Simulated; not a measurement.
**Cs2AgBiBr6: response to strain**

Start from Cs$_{2}$AgBiBr$_{6}$ (space group Fm-3m, No. 225; a = 11.187 Å). Axes: x, y, z lie along the cube axes.

Strains are applied to the cell and any free atomic positions relax; under biaxial strain the out-of-plane vector relaxes too.

The values are results of PBEsol, no SOC, not measurements.

Notes on the quantities. energy relative to the base: free energy F.

```tsv
biaxial strain, plane normal [111], relaxed out of plane (%)	energy relative to the base (meV/atom)
-2.5	4.5
-1.88	2.5
-1.25	1.1
-0.63	?
0	0.0
```

Task: Fit ΔE = Aε² + Bε³ (ε in %) to the rows shown and predict the withheld row.

Result: Least squares on the printed values gives A = 0.678 and B = -0.017 meV/atom (largest residual 0.0 meV/atom); this predicts 0.3 meV/atom, and the run gives 0.3 meV/atom, in agreement.

Stability against distortions was not tested.
